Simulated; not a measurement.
Consider Al2Au (space group Fm-3m, No. 225; a = 6.003 Å; relaxed with 0.1 eV smearing). Axes: x, y, z lie along the cube axes.

Structures relaxed with PBEsol (PAW, no SOC).

Base:

Simulated powder pattern, Co Kα, λ = 1.79026 Å (kinematic, ideal powder, no thermal factors, no anomalous dispersion; the 14 strongest lines at most, above 2 %, up to 2θ = 90°):

```csv
2θ (°),I/Imax (%),hkl
29.93,100,(111)
34.70,27,(200)
49.89,63,(220)
59.28,47,(311)
62.20,7.4,(222)
73.23,11,(400)
81.08,21,(331)
83.65,11,(420)
```

After one change:

Simulated powder pattern, Co Kα, λ = 1.79026 Å (kinematic, ideal powder, no thermal factors, no anomalous dispersion; the 14 strongest lines at most, above 2 %, up to 2θ = 90°):

```
2θ (°)  I/Imax (%)
------  ----------
30.09          100
34.70           18
35.25          8.8
49.89           21
50.30           41
59.37           32
60.09           15
62.55          7.4
73.23          7.1
81.16          6.9
81.79           14
83.65          3.6
83.96          3.5
84.90          3.5
```

Task: What was done to the base?
A) uniaxial strain ε_zz = +2.00 %
B) uniaxial strain ε_zz = −1.50 %
C) uniaxial strain ε_zz = −0.50 %
D) uniaxial strain ε_zz = +1.50 %

Result: B, uniaxial strain ε_zz = −1.50 %. Its volume per atom is 17.76 Å³ against 18.03 Å³, and its space group is I4/mmm (No. 139).

No phonon test of stability was made.
